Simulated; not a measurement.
Ti vacancy in metastable TiSi2 (Cmcm) (start: the Ti site; 144-site cell, 3×3×4 shifted sampling), Si-rich (Δμ(Ti) = -1.70 eV; only phases computed here count, gases as isolated molecules at 0 K). All values below come from PBE, PAW (plane waves to 420 eV). In charge state 0 (not spin-polarised) the formation energy is 1.01 eV. The crystal has 2.32 × 10^22 Ti sites per cm³.

### Question
Estimate the equilibrium concentration at 1300 K in the dilute limit, leaving out vibrational entropy and degeneracy.

### Answer
kT = 0.1120 eV; c = N exp(−E_f / kT) = 2.32 × 10^22 × exp(−9.0) ≈ 3 × 10^18 cm^-3. An error of 0.2 eV in E_f moves this by a factor of 6.
